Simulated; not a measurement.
Take SnSe₂ in the CdI2 type structure (space group P-3m1, No. 164; a = 3.794 Å, c = 5.744 Å; layered, stacked along the Cartesian z axis) as the base. Axes: x lies along a and z along c of the hexagonal cell.

The values are results of plane-wave PAW DFT at the PBEsol-D3(BJ) level (unnamed code 420 eV), without spin-orbit coupling, not measurements.

Base values:

The shortest interatomic distance is 5.110 bohr.

Modification: a pure shear with ε_xz = ε_zx = 0.0114, atoms relaxed at fixed cell.

What happens to the energy relative to the base?

The energy increases by 0.6 meV/atom.

What does the calculation give for the largest internal atomic displacement after the change?

The largest internal atomic displacement is 0.023 Å.

Estimate the effect on the shortest interatomic distance.

The shortest interatomic distance decreases by 0.0172 bohr (5.110 bohr → 5.092 bohr).

The cells carry an imposed strain or load. No phonon test of stability was made. The final runs are not spin-polarised.
